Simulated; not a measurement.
Elastic constant C11 (GPa) of solids drawn from the class of intermetallic compounds, at two levels: PBEsol (plane waves, PAW), and r²SCAN (PAW).

```
solid                   PBEsol  r²SCAN  shift (%)
----------------------  ------  ------  ---------
fluorite AuAl2             154     160       +3.9
fluorite PtAl2             185     191       +3.2
CsCl-type CuZn             148     147       -0.7
L1₂ (Cu3Au-type) Al3Sc     190     198       +4.2
CsCl-type RuAl             338     347       +2.7
CsCl-type PdIn             157     154       -1.9
L1₂ (Cu3Au-type) Pt3Ti     389     375       -3.6
```

The shifts run from -3.6 % to +4.2 %, with a median of +2.7 %.

Of 7 rows, r²SCAN is the larger in 4 and the smaller in 3.

The program's runs of these crystals have no spin polarisation.

Spin–orbit coupling is left out, also for the solids with elements from indium on (fluorite AuAl2, fluorite PtAl2, CsCl-type PdIn, L1₂ (Cu3Au-type) Pt3Ti); its size isn't shown.

Each level is taken at its own relaxed cell. The program's density-functional and Hartree–Fock values are scalar-relativistic unless marked +SOC, with PAW data made under PBE.
